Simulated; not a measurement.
# Input and output of a self-consistent single point for a (001) slab of CaBr2 (cut from a parent of space group no. 58; 12 atoms in the cell) (unnamed code)

Level of theory: PBEsol, default PAW files made with PBE (plane waves; the unnamed code).

Input:

Unnamed-code input:
```yaml
# CaBr2
crystal:
  lattice:
    - [6.688245, 0.000000, 0.000000]
    - [0.000000, 6.940058, 0.000000]
    - [0.000000, 0.000000, 20.581390]
  atoms:
    - { symbol: Ca, position: [0.000000, 0.000000, 0.446705] }
    - { symbol: Ca, position: [0.500000, 0.500000, 0.340113] }
    - { symbol: Br, position: [0.275450, 0.327470, 0.446705] }
    - { symbol: Br, position: [0.724550, 0.672530, 0.446705] }
    - { symbol: Br, position: [0.775450, 0.172530, 0.340113] }
    - { symbol: Br, position: [0.224550, 0.827470, 0.340113] }
    - { symbol: Ca, position: [0.000000, 0.000000, 0.659887] }
    - { symbol: Ca, position: [0.500000, 0.500000, 0.553295] }
    - { symbol: Br, position: [0.275450, 0.327470, 0.659887] }
    - { symbol: Br, position: [0.724550, 0.672530, 0.659887] }
    - { symbol: Br, position: [0.775450, 0.172530, 0.553295] }
    - { symbol: Br, position: [0.224550, 0.827470, 0.553295] }
basis:
  ecutwfc: 420.0
kpoints:
  mp_grid: { grid: [2, 2, 1] }
hamiltonian:
  xc: pbesol
  pseudopotentials: { kind: paw }
scf:
  occupations: { method: fermi_dirac, width: 0.05 }
output:
  forces: true
  eigenvalues: true
  stress: true
```

Output, abridged:

```
WARN dft: RAYON_NUM_THREADS=1 ignored (pool sized by the plan → 1); use --threads N
Pseudopotentials: kind: paw
Pseudopotential: Ca, paw, valence charge 10
Pseudopotential: Br, paw, valence charge 7
Crystal: 12 atoms, lattice volume = 955.322 Å³
Basis set: ecut = 420 eV, 18653 PW (Γ), exchange–correlation on 90×96×288 points (8 copies of the dense FFT grid, shifted against one another)
Bands: 60, of which v1, the nominal top of the filled ones, is band 48 counted from 1 (47 counted from 0)
Symmetry: 4 space group operations
Space group: P21212 (ITA 18), of the structure as read, at distance tolerance 9.8e-5 Å
k-points: 4
PAW frozen core: Ca, regenerated for the run's functional, and the local potential with it
PAW frozen core: Br, regenerated for the run's functional, and the local potential with it
Initial density: superposition of atomic densities (neutral atoms: chi_scale 0, normalization atom), corrected by the library's trained network
Initial wavefunctions: pseudopotential atomic-orbital guess
Eigensolver: davidson
Functional: x = pbesol(κ = 0.804, μ = 0.12345679012345678), c = pbesol(β = 0.046)
SCF iter   1: F=—  HF=-29088.396353 eV  |F-HF|=—  |Δ(HF+E_count)|=         —  Δρ=1.35e-3  dr2=4.65e-2  ethr=1.77e-3  ⟨swp⟩=19.5  Hψ=1626  notcnv=0  defer=3
all-band conjugate gradients solve this SCF's bands
preconditioner: auto → Resta (q_TF=auto, 1.860 Å⁻¹)
SCF iter   2: F=—  HF=-29088.391567 eV  |F-HF|=—  |Δ(HF+E_count)|=   4.79e-3  Δρ=6.10e-4  dr2=5.58e-3  ethr=4.85e-5  ⟨swp⟩=2.5  Hψ=440  notcnv=0  defer=30
SCF iter   3: F=—  HF=-29088.393713 eV  |F-HF|=—  |Δ(HF+E_count)|=   2.15e-3  Δρ=2.22e-4  dr2=6.58e-4  ethr=5.81e-6  ⟨swp⟩=4.0  Hψ=421  notcnv=0  defer=30
SCF iter   4: F=—  HF=-29088.393943 eV  |F-HF|=—  |Δ(HF+E_count)|=   2.30e-4  Δρ=5.17e-5  dr2=4.57e-5  ethr=6.86e-7  ⟨swp⟩=2.0  Hψ=293  notcnv=0  defer=30
SCF iter   5: F=—  HF=-29088.394196 eV  |F-HF|=—  |Δ(HF+E_count)|=   2.53e-4  Δρ=1.40e-5  dr2=3.00e-6  ethr=4.76e-8  ⟨swp⟩=2.0  Hψ=336  notcnv=0  defer=30
SCF iter   6: F=—  HF=-29088.394198 eV  |F-HF|=—  |Δ(HF+E_count)|=   2.02e-6  Δρ=5.04e-6  dr2=3.13e-7  ethr=3.12e-9  ⟨swp⟩=2.0  Hψ=322  notcnv=0  defer=30
SCF iter   7: F=-29088.394198 eV  HF=-29088.394198 eV  |F-HF|=1.64e-8  |Δ(HF+E_count)|=   4.25e-7  Δρ=1.11e-6  dr2=1.36e-8  ethr=1.04e-10  ⟨swp⟩=17.8  Hψ=1351  notcnv=0
SCF 1 converged in 7 iterations: F = -29088.394198 eV  dr2 = 1.36e-8
SCF converged after 7 iterations
Free energy (F): -29088.394198 eV
Harris-Foulkes:  -29088.394198 eV  (|F-HF|=1.64e-8)
Internal energy: -29088.394198 eV  (E = F + TS)
E sigma→0 (E₀):  -29088.394198 eV
Fermi energy:    -0.548828 eV
--- Per-component energies (eV) ---
  E_band       = -1304.711630
  E_kinetic    = 2170.479993
  E_local      = -26484.877520  (includes V_loc(G=0)·N_el)
  E_nonlocal   = 820.915403
  E_hartree    = 12024.980980
  E_xc         = -2634.103213
  E_vxc        = -1509.519357  (∫ρ·V_xc dr)
  E_paw        = -20968.983946  (= ΣΔE_a)
  E_vpaw       = -351.672479  (= ΣTr[D̂ρ^β])
  E_aug_tail   = -0.000023  (compensation charges beyond the density's cutoff)
  E_ewald      = 5981.980788
  E_core_change = 1.213340  (= ΣΔE_core)
  E_smearing   = -0.000000  (= −TS)
  E_closure    = -0.000000  (closes the sum)
  Σ components = -29088.394198   (vs F -29088.394198, Δ=0.00e0)
--- Forces (eV/Å), atoms counted from 1 ---
  atom   1  Ca     0.00000000     0.00000000    -0.27857897
  atom   2  Ca     0.00000000     0.00000000     1.16484050
  atom   3  Br     0.14756601     0.13170584    -0.20330619
  atom   4  Br    -0.14756601    -0.13170584    -0.20330619
  atom   5  Br    -0.31603119     0.46026583    -0.08317316
  atom   6  Br     0.31603119    -0.46026583    -0.08317316
  atom   7  Ca    -0.00000000     0.00000000    -1.16484050
  atom   8  Ca    -0.00000000     0.00000000     0.27857897
  atom   9  Br    -0.31603119    -0.46026583     0.08317316
  atom  10  Br     0.31603119     0.46026583     0.08317316
  atom  11  Br     0.14756601    -0.13170584     0.20330619
  atom  12  Br    -0.14756601     0.13170584     0.20330619
  max |Σ_I F_I| component: 2.78e-17 eV/Å
--- Stress (GPa, compression-positive) ---
       -0.989285       0.000000       0.000000
        0.000000      -1.283872       0.000000
        0.000000       0.000000      -0.850189
  P = ⅓ Tr σ = -1.0411 GPa (-10.411 kbar)
  The stress holds the Pulay correction. Without it, at fixed plane waves, as pw.x and ABINIT print it: P = -1.0453 GPa
--- Band table (eV) ---
  k-point 0: bands = ["-42.6869", "-42.6869", "-41.5462", "-41.5459", "-23.8106", "-23.8106", "-23.7841", "-23.7841", "-23.6402", "-23.6402", "-22.6575", "-22.6561", "-22.6416", "-22.6401", "-22.6311", "-22.6300", "-15.6525", "-15.4685", "-15.3997", [...]
  k-point 1: bands = ["-42.6869", "-42.6869", "-41.5460", "-41.5460", "-23.8106", "-23.8106", "-23.7841", "-23.7841", "-23.6403", "-23.6403", "-22.6576", "-22.6576", "-22.6388", "-22.6388", "-22.6319", "-22.6319", "-15.5346", "-15.5346", "-15.4207", [...]
  k-point 2: bands = ["-42.6869", "-42.6869", "-41.5460", "-41.5460", "-23.8106", "-23.8106", "-23.7841", "-23.7841", "-23.6403", "-23.6403", "-22.6574", "-22.6574", "-22.6390", "-22.6390", "-22.6319", "-22.6319", "-15.5274", "-15.5274", "-15.4289", [...]
  k-point 3: bands = ["-42.6869", "-42.6869", "-41.5460", "-41.5460", "-23.8106", "-23.8106", "-23.7842", "-23.7842", "-23.6403", "-23.6403", "-22.6571", "-22.6571", "-22.6408", "-22.6408", "-22.6304", "-22.6304", "-15.5275", "-15.5275", "-15.4215", [...]
```

The run converged in 7 iterations.

The starting cell comes from a database of computed structures (which also holds hypothetical and non-ambient phases and stackings), without a prior relaxation at this level. The slab is cut from that crystal, and its faces are unrelaxed. Its lattice was rescaled by up to half a per cent. Spin polarisation is off, though cut faces can carry moments; a gap of a slab can lie between surface states. Forces in this geometry exceed 1 eV/Å.
